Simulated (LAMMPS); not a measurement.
Chemical order in Cu (fcc) with 25 % of Cu sites Au, bulk, by atom swaps with MD.

All values are model results, not measurements: classical MD, pair style eam, the elements' _u3.eam files (universal-3 set of Foiles, Baskes and Daw); code LAMMPS.

```
T (K)  Warren-Cowley parameter Au-Cu, first shell (negative: neighbours more often than at random; error set to 0.002 at least)  energy change
-----  ------------------------------------------------------------------------------------------------------------------------  -------------
410                                                                                                              -0.155 ± 0.002   -14 meV/atom
680                                                                                                              -0.134 ± 0.005   -11 meV/atom
950                                                                                                              -0.093 ± 0.002    -6 meV/atom
```

Errors shown are sampling errors alone. Energy changes are against the random arrangement at the same temperature. Each run started from that arrangement and made only about 17 swap attempts per atom. At 410 K the order was still growing for most of the run, so its value may fall short of the model's equilibrium. Real Cu₃Au in equilibrium has long-range L1₂ order at 410 K, with a far more negative parameter.
